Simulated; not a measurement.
Starting geometry of a relaxation of a model of amorphous B₁₀C₆Te₃₆, as a machine-learned potential (CHGNet) left it. It is a model cell: composition and target density (5.61 g/cm³) were chosen by hand, and all elements were melted together. The cell was widened while hot and is still less dense than the target, so part of its shrinkage on relaxation comes from that preparation.

```
B5C3Te18
1.0
   11.52529     0.00000     0.00000
    0.00000    11.52529     0.00000
    0.00000     0.00000    11.52529
B C Te
10 6 36
Direct
  0.44414   0.34815   0.91374
  0.16468   0.24965   0.24037
  0.06850   0.09255   0.55331
  0.95637   0.50944   0.20701
  0.98359   0.27726   0.37744
  0.01880   0.34188   0.06269
  0.02714   0.23569   0.51354
  0.81826   0.64297   0.02457
  0.48188   0.59807   0.32212
  0.60223   0.79806   0.79814
  0.75371   0.67408   0.91689
  0.64517   0.72091   0.89367
  0.01311   0.38998   0.18471
  0.05390   0.31288   0.27148
  0.48621   0.72443   0.31667
  0.96577   0.33607   0.94886
  0.14489   0.70886   0.61365
  0.15680   0.21106   0.06074
  0.50476   0.67560   0.00080
  0.82474   0.94398   0.64430
  0.60212   0.05826   0.44256
  0.62355   0.83362   0.31755
  0.52579   0.21661   0.61224
  0.58381   0.39286   0.79415
  0.99493   0.65671   0.07767
  0.76813   0.51717   0.14989
  0.03813   0.05113   0.73706
  0.25005   0.04636   0.53188
  0.30920   0.19645   0.33037
  0.02259   0.96677   0.18301
  0.76528   0.59915   0.52112
  0.81624   0.22537   0.32196
  0.30808   0.55689   0.27245
  0.14523   0.36624   0.57883
  0.98455   0.96050   0.43832
  0.32494   0.80178   0.31402
  0.01905   0.42976   0.80517
  0.32969   0.49621   0.94289
  0.33367   0.88549   0.99742
  0.16592   0.82119   0.83024
  0.85104   0.28748   0.55731
  0.49454   0.76450   0.65728
  0.57520   0.46761   0.40762
  0.83343   0.99151   0.04422
  0.33598   0.56387   0.62305
  0.51051   0.29221   0.08574
  0.97414   0.59766   0.37245
  0.82727   0.22662   0.93796
  0.50367   0.05371   0.08489
  0.36152   0.21323   0.81011
  0.63870   0.97923   0.80418
  0.84323   0.61840   0.76588
```

These are PBE-D3(BJ), scalar-relativistic without spin-orbit coupling, PAW (unnamed code default set, large-core Te) (plane waves to 420 eV) values and carry that method's errors. Sampling: one k-point at (1/4, 1/4, 1/4); Fermi-Dirac width 0.05 eV; no spin polarisation. The cell may change its volume, not its shape.

Bonds are counted up to B-B 1.94 Å, B-C 1.82 Å, B-Te 2.62 Å, C-C 1.64 Å, C-Te 2.38 Å, Te-Te 3.22 Å.

Q: What does the relaxation do?

A: The energy falls by 205 meV/atom in 47 steps, and the largest force component goes from 2.04 to 0.024 eV/Å. Self-consistency was reached. The volume changes by -10.6 %, to 1368.6 Å³ (the energy change holds a step of up to some meV/atom where a fresh plane-wave basis is taken at the new cell). Stress components of up to 0.4 GPa stay. Mean coordination at one set of cut-offs (metal atoms count anions alone where O, N, F or Cl are present): B 3.50 to 3.80, C 3.00 to 3.00, Te 2.42 to 2.83. A later run seeded with moments lost them.

Q: Which 6 atoms move most, and how (Å, apart from the cell's own change and a common shift)?

A: 
| atom | dx | dy | dz |
|---|---|---|---|
| Te52 | -0.21 | 2.25 | 0.60 |
| Te20 | -0.56 | 1.38 | 0.21 |
| Te51 | -1.32 | 0.22 | 0.67 |
| Te49 | 0.94 | -0.91 | 0.34 |
| Te31 | 0.18 | 0.78 | 0.93 |
| Te47 | 0.01 | -1.22 | 0.08 |
